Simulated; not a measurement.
**Response to strain in InSb**

The reference is InSb in the zinc blende structure (space group F-43m, No. 216).

```xyz
2
Lattice="0.0000 3.2781 3.2781 3.2781 0.0000 3.2781 3.2781 3.2781 0.0000" Properties=species:S:1:pos:R:3 pbc="T T T"
In     0.0000     0.0000     0.0000
Sb     1.6390     1.6390     1.6390
```

Cartesian axes are those of the cell as printed.

Strains are applied to the cell and any free atomic positions relax; under biaxial strain the out-of-plane vector relaxes too.

Calculations: r2SCAN (PAW, spin-orbit coupling left out).

Candidates:
(a) biaxial strain +0.42 %, plane normal [111], relaxed out of plane
(b) biaxial strain +1.67 %, plane normal [111], relaxed out of plane
(c) biaxial strain +2.50 %, plane normal [111], relaxed out of plane
(d) biaxial strain +2.08 %, plane normal [111], relaxed out of plane
(e) biaxial strain +1.25 %, plane normal [111], relaxed out of plane

Notes on the quantities. energy relative to the base: free energy F.

Order them by energy relative to the base, highest first.

(c) biaxial strain +2.50 %, plane normal [111], relaxed out of plane (+12 meV/atom), (d) biaxial strain +2.08 %, plane normal [111], relaxed out of plane (+8.4 meV/atom), (b) biaxial strain +1.67 %, plane normal [111], relaxed out of plane (+5.5 meV/atom), (e) biaxial strain +1.25 %, plane normal [111], relaxed out of plane (+3.1 meV/atom), (a) biaxial strain +0.42 %, plane normal [111], relaxed out of plane (+0.4 meV/atom)

No phonon test of stability was made. All final runs are without spin polarisation.
